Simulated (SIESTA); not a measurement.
Checking a run of SIESTA on BaLaMg14 (Amm2, 16 atoms in the cell). The aim is a self-consistent single point with DFT, GGA PBEsol, numerical atomic orbitals DZP, PseudoDojo PBEsol standard norm-conserving potentials (rewritten from UPF to PSML).

Cell that was meant: a = 10.7807 Å, b = 6.7573 Å, c = 6.7573 Å, α = 59.65°, β = 90.00°, γ = 90.00°.

Part of the input:

```
XC.authors                   PBEsol
PAO.BasisSize                DZP
PAO.EnergyShift              0.01 Ry
MeshCutoff                   300 eV
%block kgrid.MonkhorstPack
    3   0   0  0.0
    0   5   0  0.0
```

The program printed (abridged):

```
reinit: Reading from file input.fdf

reinit: System Name: BaLaMg14
reinit: System Label: balamg14

   [... lines left out ...]

outcell: Cell vector modules (Ang)   :   10.780686    6.757296    6.757296
outcell: Cell angles (23,13,12) (deg):     59.6476     90.0000     90.0000
outcell: Cell volume (Ang**3)        :    424.7857
new_DM -- step:     1
Initializing Density Matrix...

Attempting to read DM from file... Failed...
DM filled with atomic data:

InitMesh: MESH = 32 x 18 x 18 = 10368
InitMesh: Mesh cutoff (required, used) =    22.050    24.351 Ry

stepf: Methfessel-Paxton step function
       Using Hermite-Gauss polynomials of order  1
        iscf     Eharris(eV)        E_KS(eV)     FreeEng(eV)     dDmax    Ef(eV) dHmax(eV)
   scf:    1   -24114.431727   -24143.343423   -24143.340665  1.946331 -2.890901 14.024610
   scf:    2   -24156.641071   -24158.221105   -24158.227978  1.000380 -2.713852  8.290229
   scf:    3   -24159.797388   -24159.191601   -24159.190756  0.094913 -2.745006  5.852966
   scf:    4   -24161.143787   -24160.436267   -24160.432060  0.217089 -2.799128  2.348703
   scf:    5   -24160.860157   -24160.713856   -24160.710877  0.127018 -2.889081  0.864577
   [... 11 lines left out ...]
   scf:   17   -24160.784619   -24160.784619   -24160.783567  0.000028 -2.901143  0.000716
   scf:   18   -24160.784619   -24160.784619   -24160.783567  0.000019 -2.901153  0.000571
   scf:   19   -24160.784619   -24160.784619   -24160.783567  0.000012 -2.901160  0.000464
   scf:   20   -24160.784619   -24160.784619   -24160.783567  0.000007 -2.901166  0.000384
SCF Convergence by DM+H criterion
max |DM_out - DM_in|         :     0.0000073021
max |H_out - H_in|      (eV) :     0.0003842833
SCF cycle converged after 20 iterations

Using DM_out to compute the final energy and forces

siesta: E_KS(eV) =           -24160.7846

siesta: E_KS - E_eggbox =    -24160.7846

siesta: Atomic forces (eV/Ang):
     1   -0.000000    0.000000    0.190976
     2    0.000000   -0.000000   -0.836052
     3    0.000000    0.000000   74.421428
     4    0.000000   -0.000000   45.612346
     5    0.000000   14.067437  -28.053905
     6    0.000000  -14.067437  -28.053905
     7    0.000000   22.500785  -38.487087
     8    0.000000  -22.500785  -38.487087
     9  123.054768  -85.292029  -97.356122
    10 -123.054769   85.292029  -97.356123
   [... lines left out ...]
siesta: FreeEng =    -24160.783567
   [... lines left out ...]
siesta:    -0.000000    1.004785    0.000000
siesta:    -0.000000    0.000000    0.705958

siesta: Cell volume =        424.785701 Ang**3

siesta: Pressure (static):
siesta:                Solid            Molecule  Units
siesta:          -0.00678952         -0.01227676  Ry/Bohr**3
siesta:          -0.62338533         -1.12719986  eV/Ang**3
siesta:        -998.77340691      -1805.97327987  kBar
```

Problem. Is this run sound? If not, what is wrong?

Solution. The run is not sound. The fault is an energy in the wrong unit. MeshCutoff is written as 300 eV where 300 Ry was meant. One Ry is 13.6 eV, so the run asks for only 22.050 Ry, as the InitMesh line shows, and the real-space mesh (32 x 18 x 18) is far too coarse. To fix it, change the unit to Ry and keep the number. The run converged in 20 iterations without an error; against the sound input the free energy goes up by 8.27 eV/atom, the pressure goes from -0.18 to -99.88 GPa and the largest force goes from 0.189 to 195.5 eV/Å.

An input that runs soundly differs in these lines (not the only fix; some lines may just follow from the change or write a value another way):
```diff
-MeshCutoff                   300 eV
+MeshCutoff                   300 Ry
```

With that input, the run converged in 20 iterations: free energy E − TS -24293.1062 eV; Fermi level (on the code's own zero) -3.23 eV; pressure -0.18 GPa; largest force (vector length) 0.189 eV/Å (DFT, GGA PBEsol, numerical atomic orbitals DZP, PseudoDojo PBEsol standard norm-conserving potentials (rewritten from UPF to PSML)).

On the sound input: the starting cell comes from a database of computed structures (which also holds hypothetical and non-ambient phases and stackings), without a prior relaxation at this level. Its lattice was rescaled by a random factor within 2.5 % of one. Values carry the incompleteness of an atom-centred basis.
